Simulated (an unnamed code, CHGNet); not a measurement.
For PbI2 (R-3m, No. 166), the machine-learned potential CHGNet-r²SCAN (trained on r²SCAN data) gives:

```
Item                   Value
------------------  --------
lattice constant a   4.615 Å
c axis length       22.206 Å
```

Task: What does r²SCAN in the unnamed code (PAW) give for the same quantities?

Result: 
- lattice constant a: 4.630 Å (rises by 0.3 %)
- lattice parameter c: 22.025 Å (shrinks by 0.8 %)

Changes are worked out from the printed values.

Unless a cell is named, each level is at its own relaxed cell (CHGNet-r²SCAN 45.50, r²SCAN 45.43 Å³/atom).

Levels without +SOC leave out spin–orbit coupling, which shifts energies and cells of such heavy elements.

Caveats: for a layered or molecular solid the relaxed cell lies over 5 % above the published volume, where the minimum can be shallow (r²SCAN); the cell comes from a level without a dispersion term, which matters for the spacing of layers, chains or molecules (r²SCAN). The unnamed code's density-functional and Hartree–Fock values are scalar-relativistic unless marked +SOC, with PAW data made under PBE.

The unnamed code is a quantum-chemistry and plane-wave program.
